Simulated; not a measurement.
**By hand: surface energy of the MoS2(0001) slab, the mean of its two faces**

We look at the surface energy of the MoS2(0001) slab, the mean of its two faces. Reaction: 2 MoS2 (P6₃/mmc) → cell A.

A: a slab of MoS2 (P6₃/mmc) cut along (0001), 6 atoms, hexagonal cell of 3.15 Å (8.6 Å²), symmetry P-3m1, 9.2 Å thick under 16 Å of vacuum, in-plane vectors held at the crystal's; planes from bottom to top: (S | Mo | S) × 2, in two layers with no bond between them; all atoms within 0.5 Å of the crystal's sites, so no reconstruction; spin state with PBE: run without spin.

The program with PAW potentials; structures come from PBE+D3(BJ) relaxations, nuclei static, no net charge. The program runs with its PAW set soft_1. Other levels take these structures. The lattices are those relaxed with PBE+D3(BJ), so at other levels the solids can be strained, which adds to the spread. Neither level here includes a dispersion term (r2SCAN's D4 term is taken off, RPBE was run without one). Dispersion holds the layers of MoS2 together, so without it the surface energy comes out far too low, and a value of zero or below doesn't mean that the real crystal falls apart into layers. The d electrons get no Hubbard U.

Total energies of the cells in eV, at zero smearing width. They compare only within one column; the weights balance every element.

```json
[
 {"cell": "A: MoS2(0001) slab", "atoms": "6", "weight": "+1", "r2SCAN": "-13564.27501", "RPBE": "-13553.27762"},
 {"cell": "MoS2 (P6₃/mmc)", "atoms": "6", "weight": "−1", "r2SCAN": "-13564.27422", "RPBE": "-13553.09160"}
]
```

r2SCAN: (-13564.27501) − (-13564.27422) = -0.0008 eV; dividing by 2 × 8.590 Å² and converting at 16.022 J/m² per eV/Å² gives 0.00 J/m².

RPBE: (-13553.27762) − (-13553.09160) = -0.1860 eV; dividing by 2 × 8.590 Å² and converting at 16.022 J/m² per eV/Å² gives -0.17 J/m².
